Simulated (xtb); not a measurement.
xtb 6.7.1, GFN1-xTB: B(H)(F)2(HNMe2) (CNC.FBF), 14 atoms. The geometry is a generated start, not checked to be a minimum at this level.

```
Item                      Result
-----------------  -------------
run flags                 --grad
method                  GFN1-xTB
--acc                1 (default)
--etemp (K)        300 (default)
basis functions               40
valence electrons             38
```

```xyz
14

B      0.4490    -0.6773    -1.3217
H      0.0177    -1.7744    -1.4625
F      1.7632    -0.6301    -0.9332
F      0.2040     0.1680    -2.3757
C      0.2150     1.3611     0.2519
N     -0.3918     0.0658    -0.0581
C     -0.5048    -0.7798     1.1263
H     -0.3612     1.8971     1.0089
H      1.2274     1.1910     0.6142
H      0.2705     1.9510    -0.6592
H     -1.3150     0.2255    -0.4571
H     -1.0575    -0.2734     1.9216
H      0.4956    -1.0183     1.4783
H     -1.0122    -1.7062     0.8663
```

One run each on 1 thread. Values of broydamp tried: 0.02, 0.05, 0.1, 0.2, 0.4 (default), 0.6, 0.8, 1.

**Question.** How does the count of SCC iterations change with broydamp, and where is it least?

**Answer.** Fewest SCC iterations, within one of each other: 0.4 (default) with 9, 0.6 with 9, 0.8 with 10. The count rises to 17 at 0.02. All converge to one solution.

```json
[
 {"broydamp": "0.02", "SCC iterations": "17", "end": "same solution"},
 {"broydamp": "0.05", "SCC iterations": "16", "end": "same solution"},
 {"broydamp": "0.1", "SCC iterations": "14", "end": "same solution"},
 {"broydamp": "0.2", "SCC iterations": "11", "end": "same solution"},
 {"broydamp": "0.4 (default)", "SCC iterations": "9", "end": "same solution"},
 {"broydamp": "0.6", "SCC iterations": "9", "end": "same solution"},
 {"broydamp": "0.8", "SCC iterations": "10", "end": "same solution"},
 {"broydamp": "1", "SCC iterations": "11", "end": "same solution"}
]
```
